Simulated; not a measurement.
## By hand: energy of configuration A over configuration B

We look at the energy of configuration A over configuration B. The value is E(A) − E(B).

A: a layer of C (graphite, P6₃/mmc), 72 atoms, hexagonal cell of 14.79 Å (189.4 Å²), symmetry P-6m2 within 0.02 Å, 0.0 Å thick under 16 Å of vacuum, in-plane vectors held at the crystal's; planes from bottom to top: CuC71, all atoms in one plane; added, foreign or displaced atoms, within the planes: Cu bound to 3 C at 1.71 Å; spin state with PBE: parallel moments, net moment 1.8 μB a cell.

B: a layer of C (graphite, P6₃/mmc), 72 atoms, hexagonal cell of 14.79 Å (189.4 Å²), symmetry P3m1 within 0.02 Å, 1.8 Å thick under 17 Å of vacuum, in-plane vectors held at the crystal's; planes from bottom to top: C71 | Cu, its two faces unlike (dipole correction applied); added, foreign or displaced atoms, above the top plane: CuC3 bound through C to 2 C at 1.41 Å; spin state with PBE: net moment 1.8 μB a cell.

The program with PAW potentials; structures come from PBE+D3(BJ) relaxations, nuclei static, no net charge. The program runs with its default PAW set. Other levels take these structures. The lattices are those relaxed with PBE+D3(BJ), so at other levels the solids can be strained. Both cells are relaxed on a coarser mesh till forces fall under 0.03 eV/Å, A from a start prepared with the learned potential CHGNet, B without such a preparation. The PAW files were made for PBE and serve at the other functionals too. Space groups of crystals are read within 0.01 Å. Spin states are those reached from the starting moments, not proven ground states. Cell A has symmetry P-6m2 within 0.02 Å and got no random move, so less symmetric positions, which may lie lower, weren't tried. Cell B has symmetry P3m1 within 0.02 Å and got no random move, so less symmetric positions, which may lie lower, weren't tried. The state moves with the level: A has a net moment of 2.0 μB with r2SCAN+D4 and 1.8 μB with PBE; B has a net moment of 2.0 μB with r2SCAN+D4 and 1.8 μB with PBE.

Total energies of the cells in eV, at zero smearing width. They compare only within one column; the weights balance every element.

```tsv
cell	atoms	weight	r2SCAN+D4
A: C(0001) layer with Cu	72	+1	-24491.37290
B: C(0001) layer with CuC3	72	−1	-24493.14281
```

r2SCAN+D4: (-24491.37290) − (-24493.14281) = 1.770 eV.

What follows from the r2SCAN+D4 value: Holding Cu flat in the carbon layer costs 1.770 eV over letting it sit above the layer. Mirror symmetry keeps Cu in the plane in A, so A may be a saddle point rather than a minimum, and the difference gives no equilibrium ratio of two stable configurations.
